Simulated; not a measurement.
CoP3: pressure series

Base system: CoP3 (space group Im-3, No. 204; a = 7.640 Å; non-magnetic).

Cell and atoms are relaxed at each pressure.

Calculations: PBEsol (PAW, scalar-relativistic without spin-orbit coupling).

Notes on the quantities. enthalpy: H = E + PV relative to the base's energy.

```
change                 enthalpy  shortest interatomic distance
----------------  -------------  -----------------------------
base                          –                        2.195 Å
pressure −2 GPa   -0.18 eV/atom                        2.204 Å
pressure −1 GPa   -0.09 eV/atom                        2.199 Å
pressure 0.3 GPa  +0.03 eV/atom                        2.193 Å
pressure 0.7 GPa  +0.06 eV/atom                        2.192 Å
pressure 1.5 GPa  +0.13 eV/atom                        2.188 Å
pressure 3 GPa    +0.26 eV/atom                        2.182 Å
pressure 5 GPa    +0.43 eV/atom                        2.174 Å
pressure 7.5 GPa  +0.64 eV/atom                        2.164 Å
pressure 10 GPa   +0.85 eV/atom                        2.155 Å
```

The mesh was chosen for an insulator and is coarse for the gapless case. Load acts through the strain it causes; cell and atoms are relaxed under it. Whether these cells are dynamically stable was not tested. No other phases were tried under pressure. Starting moments died away, wholly or in part, for the base; another magnetic solution may exist. The final runs are not spin-polarised.
